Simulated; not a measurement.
Consider Li in the bcc (W type) structure (space group Im-3m, No. 229; a = 3.434 Å; relaxed with 0.1 eV smearing). Axes: x, y, z lie along the cube axes.

The values are results of Kohn–Sham DFT with the PBEsol functional, run with PAW and 420 eV plane waves, without spin-orbit coupling, not measurements.

The change: every lattice vector is shortened by 3.00 %; the atoms relax in the strained cell.

Predict the stress tensor and what it implies for the stiffness.

Stress of the strained cell less that of the base (GPa, compression positive):
```
    1.5     0.0     0.0
    0.0     1.5     0.0
    0.0     0.0     1.5
```

Then B = −ΔP/(ΔV/V₀) with ΔV/V₀ = -0.0873 gives secant stiffness values (nonlinear terms included at this strain): B ≈ 17 GPa.

As a check, the harmonic strain energy −½ V₀ Δσ:ε is 8.3 meV/atom; the computed energy rise is 7.6 meV/atom.

Stability against distortions was not tested.
